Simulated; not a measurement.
Cell of (SrTiO3)4/(SrSnO3)4 cubic perovskite (001) superlattice on KTaO3 (SrSnO3 held in this type, which need not be the stable form; untilted and non-polar, as the cell's symmetry holds it, where a distortion can lie lower), relaxed at this level with a, b, angles of the cell held:

```yaml
crystal:
  lattice:
    - [4.02460, 0.00000, 0.00000]
    - [0.00000, 4.02460, 0.00000]
    - [0.00000, 0.00000, 32.15073]
  atoms:
    - { symbol: Sr, position: [0.00000, 0.00000, 0.00022] }
    - { symbol: O, position: [0.50000, 0.50000, 0.99961] }
    - { symbol: Ti, position: [0.50000, 0.50000, 0.05968] }
    - { symbol: O, position: [0.50000, 0.00000, 0.05998] }
    - { symbol: O, position: [0.00000, 0.50000, 0.05998] }
    - { symbol: Sr, position: [0.00000, 0.00000, 0.12039] }
    - { symbol: O, position: [0.50000, 0.50000, 0.12018] }
    - { symbol: Ti, position: [0.50000, 0.50000, 0.18059] }
    - { symbol: O, position: [0.50000, 0.00000, 0.18063] }
    - { symbol: O, position: [0.00000, 0.50000, 0.18063] }
    - { symbol: Sr, position: [0.00000, 0.00000, 0.24102] }
    - { symbol: O, position: [0.50000, 0.50000, 0.24102] }
    - { symbol: Ti, position: [0.50000, 0.50000, 0.30145] }
    - { symbol: O, position: [0.50000, 0.00000, 0.30141] }
    - { symbol: O, position: [0.00000, 0.50000, 0.30141] }
    - { symbol: Sr, position: [0.00000, 0.00000, 0.36164] }
    - { symbol: O, position: [0.50000, 0.50000, 0.36185] }
    - { symbol: Ti, position: [0.50000, 0.50000, 0.42235] }
    - { symbol: O, position: [0.50000, 0.00000, 0.42205] }
    - { symbol: O, position: [0.00000, 0.50000, 0.42205] }
    - { symbol: Sr, position: [0.00000, 0.00000, 0.48182] }
    - { symbol: O, position: [0.50000, 0.50000, 0.48242] }
    - { symbol: Sn, position: [0.50000, 0.50000, 0.54725] }
    - { symbol: O, position: [0.50000, 0.00000, 0.54696] }
    - { symbol: O, position: [0.00000, 0.50000, 0.54696] }
    - { symbol: Sr, position: [0.00000, 0.00000, 0.61165] }
    - { symbol: O, position: [0.50000, 0.50000, 0.61178] }
    - { symbol: Sn, position: [0.50000, 0.50000, 0.67641] }
    - { symbol: O, position: [0.50000, 0.00000, 0.67638] }
    - { symbol: O, position: [0.00000, 0.50000, 0.67638] }
    - { symbol: Sr, position: [0.00000, 0.00000, 0.74102] }
    - { symbol: O, position: [0.50000, 0.50000, 0.74102] }
    - { symbol: Sn, position: [0.50000, 0.50000, 0.80563] }
    - { symbol: O, position: [0.50000, 0.00000, 0.80566] }
    - { symbol: O, position: [0.00000, 0.50000, 0.80566] }
    - { symbol: Sr, position: [0.00000, 0.00000, 0.87039] }
    - { symbol: O, position: [0.50000, 0.50000, 0.87025] }
    - { symbol: Sn, position: [0.50000, 0.50000, 0.93478] }
    - { symbol: O, position: [0.50000, 0.00000, 0.93507] }
    - { symbol: O, position: [0.00000, 0.50000, 0.93507] }
```

These are PBE (plane waves to 420 eV, PAW) values and carry that method's errors. Scalar-relativistic, without spin–orbit coupling; the runs are not spin-polarised. Its k-point mesh 6×6×1, Fermi–Dirac width 0.01 eV.

### Question
Give the plane-averaged electrostatic potential energy of an electron along the normal (the smooth PAW potential), about its mean over the cell.

### Answer
```
z (Å) | V (eV)
    0.000 |  -9.71
    0.595 | ###################### 1.63
    1.042 | ############################## 5.28
    1.637 | ############# -3.01
    2.233 | ############## -2.68
    2.679 | ############################# 4.88
    3.275 | ####################### 1.79
    3.870 |  -9.60
    4.317 | ############### -1.96
    4.912 | ############################## 5.51
    5.358 | ################### -0.25
    5.954 | ########## -4.64
    6.549 | ############################ 4.74
    6.996 | ############################ 4.50
    7.591 | ## -8.45
    8.187 | ############### -2.22
    8.633 | ############################## 5.46
    9.228 | ################### 0.03
    9.824 | ########## -4.76
   10.270 | ######################## 2.33
   10.866 | ############################ 4.58
   11.461 | ### -8.30
   11.908 | ####### -6.16
   12.503 | ############################## 5.46
   12.950 | ######################### 3.16
   13.545 | ######### -5.29
   14.140 | ####################### 2.00
   14.587 | ############################## 5.31
   15.182 | ######## -5.47
   15.778 | ####### -6.30
   16.224 | ########################### 4.02
   16.820 | ############################ 4.55
   17.415 | ################## -0.56
   17.862 | ################### -0.01
   18.457 | ############################# 4.89
   19.052 | ####################### 1.91
   19.499 | ## -8.45
   20.094 | ############## -2.69
   20.541 | ############################# 5.22
   21.136 | ######################### 3.00
   21.732 | ################# -0.86
   22.178 | ##################### 1.02
   22.773 | ############################## 5.49
   23.369 | ############### -1.98
   23.815 |  -9.71
   24.411 | ###################### 1.33
   25.006 | ############################# 5.06
   25.453 | ##################### 1.18
   26.048 | ################## -0.65
   26.643 | ############################ 4.26
   27.090 | ############################## 5.30
   27.685 | ####### -5.95
   28.132 | ## -8.70
   28.727 | ########################### 4.12
   29.323 | ########################### 4.20
   29.769 | ################### 0.09
   30.365 | ################### 0.08
   30.960 | ############################# 5.24
   31.406 | ############################ 4.25
   32.002 | ## -8.69
```
